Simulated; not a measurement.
**Effect of pressure 1.5 GPa on YB2C2**

Base system: YB2C2 (space group P4_2/mmc, No. 131; a = 3.781 Å, c = 7.068 Å; a cell from a computed database, its experimental status unchecked).

Now apply this change: a hydrostatic pressure of 1.5 GPa.

Calculations: PBEsol/PAW, scalar-relativistic without spin-orbit coupling. k-mesh 12×12×7 (Γ-centred); smearing 0.05 eV (Fermi–Dirac).

| quantity | base | changed | shift |
|---|---|---|---|
| volume per atom | 10.10 Å³ | 10.01 Å³ | -0.095 Å³ |
| density | 4.42 g/cm³ | 4.47 g/cm³ | +0.042 g/cm³ |
| c/a ratio | 1.870 | 1.861 | -0.0085 |
| shortest interatomic distance | 2.677 bohr | 2.674 bohr | -0.0036 bohr |
| enthalpy H = E + PV relative to the base's energy | – | +0.09 eV/atom | – |
| band gap | zero | zero | – |

Load acts through the strain it causes; cell and atoms are relaxed under it. No phonon test of stability was made. All final runs are without spin polarisation.
